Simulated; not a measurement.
Take KBr in the rock salt structure (space group Fm-3m, No. 225; a = 6.5491 Å) as the base. Axes: x, y, z lie along the cube axes.

Calculations: PBEsol (PAW; 420 eV plane waves; without spin-orbit coupling).

Base values:

```
Quantity                             Value
---------------------  -------------------
Valence-band top at Γ  0.00, 0.00, 0.00 eV
Electron mass               0.37 mₑ (at Γ)
Gap character                  direct at Γ
```

It is then changed as follows: biaxial strain −3.00 %, plane normal [001], relaxed out of plane (Cartesian); in-plane vectors clamped, the third vector and the atoms free.

Predict the new valence-band top at Γ.

The valence-band top at Γ (three highest levels, from the VBM) becomes 0.00, 0.00, -0.03 eV (base: 0.00, 0.00, 0.00 eV).

Estimate the effect on the electron mass.

The electron mass goes from 0.37 mₑ (at Γ) to 0.34 mₑ out of plane, 0.37 mₑ in plane (at Γ).

How does this affect the gap character?

The gap character stays direct at Γ.

Masses are band curvatures over ±0.01 Å⁻¹ around the edge. No phonon test of stability was made. k-point labels follow each cell's own Brillouin zone.
